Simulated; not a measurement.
An input (DFT with PBE, PAW potentials and a 420 eV plane-wave cutoff, scalar-relativistic without spin-orbit coupling, earlier PAW set):

Input:
```yaml
crystal:
  lattice:
    - [0, 2.5781081056, 2.5781081056]
    - [2.5781081056, 0, 2.5781081056]
    - [2.5781081056, 2.5781081056, 0]
  atoms:
    - { symbol: Ge, position: [0, 0, 0] }
    - { symbol: W, position: [0.5, 0.5, 0.5] }
basis: { ecutwfc: 420, ecutrho_ratio: 4, xc_grid: 2, fft_grid_basis: typed }
kpoints: { mp_grid: { grid: [16, 16, 16] } }
hamiltonian:
  xc: pbe
  dispersion: none
  pseudopotentials: { paw: { folder: ./paw }, kind: paw }
scf: { occupations: { method: fermi_dirac, width: 0.05 }, convergence: { dr2_threshold: 0.0000000002 } }
output: { forces: true, stress: true }
checkpoint: { write: state.ck, write_every: 1000 }
```

Problem. Which symmetry and how many k-points will the program report, and about how many plane waves at Γ?

Solution. Space group Fm-3m (ITA 225) with 48 operations, k-points 145 of 4096, and 645 plane waves at Γ.

No phonon test of stability was made. All final runs are without spin polarisation. The cell is WGe in the rock salt structure (space group Fm-3m, No. 225; a hypothetical phase, not in the database extracts checked).
